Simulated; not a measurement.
A hypothetical phase is included: elements placed on a structure type, which no database files for this compound.

By PBEsol, the system below comes out a metal.

```
CoSi2
1.0
    3.97692     0.00000     0.00000
   -1.98846     3.44411     0.00000
    0.00000     0.00000     4.70306
Co Si
1 2
Direct
  0.00000   0.00000   0.00000
  0.66667   0.33333   0.50000
  0.33333   0.66667   0.50000
```

The cell is held fixed and is not at equilibrium by PBEsol: it is strongly stretched, most of all along c, and stands under a pressure of -11.4 GPa. The conductance holds for this stretched cell.

Signs of the converged moments (0: under 0.4 μB), in the order of the atoms: + 0 0.

The current flows along the normal of the first two printed cell vectors, the (001) plane of the conventional cell. No spin-orbit coupling; the value is a mean over 0.1 eV about the Fermi level. The run is spin-polarised; the ferromagnetic order is imposed and was not compared with others.

Problem. Give the ballistic conductance per area that the program with PBEsol yields.

Solution. 0.71 × 10¹⁵ S/m² for both spins, 0.31 from spin up and 0.40 from spin down (polarisation -13 %).
